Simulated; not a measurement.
Base system: PbSe in the rock salt structure (space group Fm-3m, No. 225; a = 6.102 Å).

Modification: every lattice vector is stretched by 1.63 %, atoms relaxed at fixed cell.

Levels (PAW): PBEsol (420 eV, no SOC); r2SCAN (500 eV, no SOC); HSE06 (420 eV, no spin-orbit coupling).

One geometry, relaxed with PBEsol, under each level:

| level | band gap | lowest conduction level above the VBM at special points | electron mass | hole mass | pressure |
|---|---|---|---|---|---|
| PBEsol | 0.32 eV | L 0.32 eV; W 1.90 eV; U 3.35 eV; K 3.35 eV | 0.12 mₑ (at L) | 0.14 mₑ along k, 0.11 mₑ across (at L) | -2.33 GPa |
| r2SCAN | 0.70 eV | L 0.70 eV; W 2.22 eV; U 3.70 eV; K 3.70 eV | 0.20 mₑ along k, 0.14 mₑ across (at L) | 0.26 mₑ along k, 0.11 mₑ across (at L) | -0.57 GPa |
| HSE06 | ? | ? | – | – | – |

Task: Give the withheld HSE06 results.

Result: 
- HSE06, band gap: 0.83 eV
- HSE06, lowest conduction level above the VBM at special points: L 0.83 eV; W 2.46 eV; U 3.99 eV; Γ 5.41 eV

Single points use the geometry relaxed with PBEsol. Their cutoffs differ, which shifts pressures a little. HSE06 gaps are upper bounds (no full band path). Spin-orbit coupling, missing from the scalar runs, can matter with Pb. The cells carry an imposed strain or load. Masses are band curvatures over ±0.01 Å⁻¹ around the edge. Along k means along the line from Γ to the band edge. No phonon test of stability was made.
